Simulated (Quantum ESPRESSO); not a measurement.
**Quantum ESPRESSO run on NaAu₂ (Fd-3m, 6 atoms in the cell): self-consistent single point**

Computed with LDA (PZ), GBRV 1.5 ultrasoft (LDA) pseudopotentials (plane waves; Quantum ESPRESSO).

Input as run:

```fortran
&CONTROL
  calculation = 'scf'
  outdir = './work'
  pseudo_dir = './'
  tprnfor = .true.
  tstress = .true.
/
&SYSTEM
  ibrav = 2
  celldm(1) = 14.86412460
  nat = 6
  ntyp = 2
  ecutwfc = 40
  ecutrho = 320
  occupations = 'smearing'
  smearing = 'fd'
  degauss = 0.0073499
/
&ELECTRONS
  conv_thr = 1.0d-10
  mixing_beta = 0.7
/
ATOMIC_SPECIES
Na    22.9898  na_lda_v1.5.uspp.F.UPF
Au   196.9666  au_lda_v1.uspp.F.UPF
ATOMIC_POSITIONS {angstrom}
Na   -5.89931700    5.89931700    5.89931700
Na   -3.93287800    3.93287800    3.93287800
Au   -0.98321950    2.94965850    2.94965850
Au   -0.98321950    0.98321950    0.98321950
Au   -2.94965850    0.98321950    2.94965850
Au   -2.94965850    2.94965850    0.98321950
K_POINTS {automatic}
4 4 4  0 0 0
```

Log, with long lists cut:

```
     G-vector sticks info
     --------------------
     sticks:   dense  smooth     PW     G-vecs:    dense   smooth      PW
     Sum        2419    1213    349                79231    27941    4285

     bravais-lattice index     =            2
     lattice parameter (alat)  =      14.8641  a.u.
     unit-cell volume          =     821.0281 (a.u.)^3
     number of atoms/cell      =            6
     number of atomic types    =            2
     number of electrons       =        62.00
     number of Kohn-Sham states=           37
     kinetic-energy cutoff     =      40.0000  Ry
     charge density cutoff     =     320.0000  Ry
     scf convergence threshold =      1.0E-10
     mixing beta               =       0.7000
     number of iterations used =            8  plain     mixing
     Exchange-correlation= SLA  PZ   NOGX NOGC
                           (   1   1   0   0   0   0   0)

     crystal axes: (cart. coord. in units of alat)
               a(1) = (  -0.500000   0.000000   0.500000 )
               a(2) = (   0.000000   0.500000   0.500000 )
               a(3) = (  -0.500000   0.500000   0.000000 )

     reciprocal axes: (cart. coord. in units 2 pi/alat)
               b(1) = ( -1.000000 -1.000000  1.000000 )
               b(2) = (  1.000000  1.000000  1.000000 )
               b(3) = ( -1.000000  1.000000 -1.000000 )

     ./na_lda_v1.5.uspp.F.UPF
     Pseudo is Ultrasoft, Zval =  9.0
     Using radial grid of  819 points,  5 beta functions with:
     Q(r) pseudized with  8 coefficients,  rinner =    1.250   1.250   1.250
                                                       1.250   1.250

     ./au_lda_v1.uspp.F.UPF
     Pseudo is Ultrasoft + core correction, Zval = 11.0
     Using radial grid of  985 points,  7 beta functions with:
     Q(r) pseudized with  6 coefficients,  rinner =    1.900   1.900   1.900
                                                       1.900   1.900   1.900
                                                       1.900

     atomic species   valence    mass     pseudopotential
     Na                9.00    22.98980     Na( 1.00)
     Au               11.00   196.96660     Au( 1.00)

     48 Sym. Ops., with inversion, found (24 have fractional translation)

   Cartesian axes

     site n.     atom                  positions (alat units)
         1        Na     tau(   1) = (  -0.7500000   0.7500000   0.7500000  )
         2        Na     tau(   2) = (  -0.5000000   0.5000000   0.5000000  )
         3        Au     tau(   3) = (  -0.1250000   0.3750000   0.3750000  )
         4        Au     tau(   4) = (  -0.1250000   0.1250000   0.1250000  )
         5        Au     tau(   5) = (  -0.3750000   0.1250000   0.3750000  )
         6        Au     tau(   6) = (  -0.3750000   0.3750000   0.1250000  )

     number of k points=     8  Fermi-Dirac smearing, width (Ry)=  0.0073
                       cart. coord. in units 2pi/alat
        k(    1) = (   0.0000000   0.0000000   0.0000000), wk =   0.0312500
        k(    2) = (  -0.2500000   0.2500000  -0.2500000), wk =   0.2500000
        k(    3) = (   0.5000000  -0.5000000   0.5000000), wk =   0.1250000
   [... 5 lines left out ...]

     Dense  grid:    79231 G-vectors     FFT dimensions: (  60,  60,  60)

     Smooth grid:    27941 G-vectors     FFT dimensions: (  48,  48,  48)

     Initial potential from superposition of free atoms

     starting charge      61.9886, renormalised to      62.0000

     Self-consistent Calculation

     iteration #  1     ecut=    40.00 Ry     beta= 0.70
     Davidson diagonalization with overlap
     ethr =  1.00E-02,  avg # of iterations =  2.6

     Threshold (ethr) on eigenvalues was too large:
     Diagonalizing with lowered threshold

     Davidson diagonalization with overlap
     ethr =  7.40E-04,  avg # of iterations =  1.0

     total energy              =    -649.83596993 Ry
     estimated scf accuracy    <       0.47766790 Ry

     iteration #  2     ecut=    40.00 Ry     beta= 0.70
     Davidson diagonalization with overlap
     ethr =  7.70E-04,  avg # of iterations =  3.0

     total energy              =    -649.96744386 Ry
     estimated scf accuracy    <       0.55787293 Ry

     iteration #  3     ecut=    40.00 Ry     beta= 0.70
     Davidson diagonalization with overlap
     ethr =  7.70E-04,  avg # of iterations =  2.0

     total energy              =    -650.06388144 Ry
     estimated scf accuracy    <       0.00326421 Ry

   [... 6 blocks of this kind left out ...]

     iteration # 10     ecut=    40.00 Ry     beta= 0.70
     Davidson diagonalization with overlap
     ethr =  5.78E-11,  avg # of iterations =  4.2

     total energy              =    -650.06723419 Ry
     estimated scf accuracy    <          2.8E-09 Ry

     iteration # 11     ecut=    40.00 Ry     beta= 0.70
     Davidson diagonalization with overlap
     ethr =  4.56E-12,  avg # of iterations =  4.6

     End of self-consistent calculation

          k = 0.0000 0.0000 0.0000 (  3479 PWs)   bands (ev):

   -42.0517 -42.0467 -14.5735 -14.5735 -14.5735 -14.5470 -14.5470 -14.5470
     0.6649   3.0939   3.0939   3.0939   3.1542   3.8826   3.8826   4.3149
     4.3149   4.3149   6.2850   6.2850   6.2850   6.3866   6.3866   6.3866
     6.4402   6.4402   7.9344   7.9344   7.9344   9.4723  10.3897  10.3897
    10.3897  12.5525  12.5525  12.9196  12.9196

          k =-0.2500 0.2500-0.2500 (  3521 PWs)   bands (ev):

   -42.0512 -42.0473 -14.5749 -14.5749 -14.5733 -14.5479 -14.5457 -14.5457
     1.0995   3.2324   3.3393   3.3393   3.4856   4.0711   4.0711   4.3149
     4.5640   4.5640   5.7387   5.9315   5.9315   6.2687   6.2803   6.2803
     6.3682   6.3682   6.9841   6.9841   7.2756   7.9342   9.9395  10.8399
    10.8399  11.9012  11.9012  14.0106  14.0106

   [... 6 blocks of this kind left out ...]

     the Fermi energy is     9.9138 ev

!    total energy              =    -650.06723419 Ry
     estimated scf accuracy    <          5.5E-11 Ry
     smearing contrib. (-TS)   =      -0.00735433 Ry
     internal energy E=F+TS    =    -650.05987986 Ry

     The total energy is F=E-TS. E is the sum of the following terms:
     one-electron contribution =    -143.49837429 Ry
     hartree contribution      =     123.35683841 Ry
     xc contribution           =    -276.15306626 Ry
     ewald contribution        =    -353.76527772 Ry

     convergence has been achieved in  11 iterations

     Forces acting on atoms (cartesian axes, Ry/au):

     atom    1 type  1   force =     0.00000000    0.00000000   -0.00000000
   [... zero for the other atoms too ...]

     Total force =     0.000000     Total SCF correction =     0.000000

          total   stress  (Ry/bohr**3)                   (kbar)     P=      -51.63
  -0.00035095   0.00000000   0.00000000          -51.63        0.00        0.00
  -0.00000000  -0.00035095   0.00000000           -0.00      -51.63        0.00
  -0.00000000   0.00000000  -0.00035095           -0.00        0.00      -51.63

   JOB DONE.
```

The run converged in 11 iterations.

The starting cell comes from a database of computed structures (which also holds hypothetical and non-ambient phases and stackings), without a prior relaxation at this level. Its lattice was rescaled by up to half a per cent. With a pressure of about -5 GPa the cell is away from its equilibrium volume at this level.

Cost on one core of a shared machine: roughly 50 s.
